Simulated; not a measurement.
Consider GaAs in the rock salt structure (space group Fm-3m, No. 225; a = 5.316 Å; a hypothetical phase, not in the database extracts checked; relaxed with 0.1 eV smearing). Axes: x, y, z lie along the cube axes.

All numbers come from plane-wave PAW DFT at the PBE-D3(BJ) level (unnamed code 420 eV), no spin-orbit coupling.

Before the change:

```
Quantity                           Result
-----------------------------  ----------
Pressure                          0.0 GPa
Shortest interatomic distance  5.023 bohr
```

It is then changed as follows: the cell is compressed by 1.32 % along z with no lateral relaxation, atoms relaxed at fixed cell.

What happens to the energy relative to the base?

The energy rises by 1.7 meV/atom.

Predict the new pressure.

The pressure (mean of the normal stresses, compression positive) goes from zero to 1.1 GPa.

Only the changed cell carries an imposed strain. Whether either cell is dynamically stable was not tested. The base started in Pnma and relaxed to Fm-3m at this level. The final runs are not spin-polarised.
